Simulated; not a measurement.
**3C silicon carbide (1 1 1) on wurtzite GaN (0 0 1) (film strained to the substrate, started from cuts of the bulks and a machine-learned relaxation; metallic at this level, with no gap by band count; slabs Ga6N6 and C5Si5, both stoichiometric)**

A periodic stack without vacuum, 3C silicon carbide (1 1 1) on wurtzite GaN (0 0 1) (film strained to the substrate, started from cuts of the bulks and a machine-learned relaxation; metallic at this level, with no gap by band count; slabs Ga6N6 and C5Si5, both stoichiometric): substrate slab Ga6N6, film C5Si5, surface cells [[0, -1], [1, 0]] and [[0, -1], [1, -1]], film strained by +3.9 and +3.9 %, outermost planes Ga/N and Si/C as cut, which need not be the usual terminations.

The start was prepared with a machine-learned potential, and the result is one local minimum, with the in-plane cell held and forces under 0.04 eV/Å; the film can end far from its bulk form.

Calculation: PBE (plane waves to 420 eV, PAW). Spin–orbit coupling is left out; the runs are not spin-polarised; PBE gaps are too small against experiment. Its k-point mesh 8×8×1, Fermi–Dirac width 0.05 eV.

interface area: 9.0 Å²
period: 29.36 Å
heights between the nearest atoms of the two slabs at the two interfaces: 1.69 and 2.02 Å
C–Ga contacts across the interfaces within 1.22 times the sum of covalent radii: 1, mean 2.02 Å
N–Si contacts across the interfaces within 1.22 times the sum of covalent radii: 1, mean 1.69 Å
two interfaces: unlike (N–Si at one, C–Ga at the other)

```xyz
22
Lattice="3.2185 0.0000 0.0002 1.6092 2.7873 0.0001 1.6109 0.9288 29.3627" Properties=species:S:1:pos:R:3 pbc="T T T"
Ga     3.4132     1.8160     1.0249
Ga     1.8040     0.8868     3.6364
N      3.4135     1.8158     2.9799
N      1.8034     0.8869     5.5884
Ga     3.4125     1.8161     6.2697
Ga     1.8030     0.8870     8.8975
N      3.4123     1.8161     8.2164
N      1.8030     0.8870    10.8433
Ga     3.4123     1.8161    11.5258
Ga     1.8031     0.8870    14.1629
N      3.4124     1.8161    13.4718
N      1.8060     0.8866    16.0283
C      3.4165     1.8153    18.3773
C      5.0262     2.7443    20.8941
C      1.8077     0.8861    23.4036
C      3.4166     1.8153    25.9129
C      5.0250     2.7446    28.3662
Si     1.8073     0.8862    17.7175
Si     3.4170     1.8152    20.2693
Si     5.0262     2.7443    22.7827
Si     1.8074     0.8862    25.2946
Si     3.4158     1.8155    27.8166
```
